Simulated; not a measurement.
End structure of a 2x2 cell of the 1x1 (111) surface of fcc Cu, relaxed from a rattled start:

```xyz
16
Lattice="5.1336 0.0000 0.0000 -2.5668 4.4458 0.0000 0.0000 0.0000 25.5000" Properties=species:S:1:pos:R:3 pbc="T T T"
Cu     0.0000     1.4819     9.6433
Cu    -1.2834     3.7049     9.6433
Cu     2.5668     1.4819     9.6433
Cu     1.2834     3.7049     9.6433
Cu     1.2834     0.7410    11.7147
Cu     0.0000     2.9639    11.7147
Cu     3.8502     0.7410    11.7147
Cu     2.5668     2.9639    11.7147
Cu    -0.0010    -0.0055    13.7848
Cu    -1.2824     2.2188    13.7852
Cu     2.5686    -0.0049    13.7847
Cu     1.2848     2.2175    13.7853
Cu     0.0008     1.4728    15.8572
Cu    -1.2822     3.6962    15.8561
Cu     2.5678     1.4732    15.8572
Cu     1.2845     3.6962    15.8568
```

Slab: 16 atoms, 6.2 Å thick at the start (thin: gaps and levels are the slab's own); k 6x6x1, smearing 0.1 eV, dipole-corrected; 8 atoms held, the rest relaxed; no symmetry held; no spin, no spin-orbit, no U.

Problem. Give the work function of the top face at the level PBE.

Solution. 4.77 eV
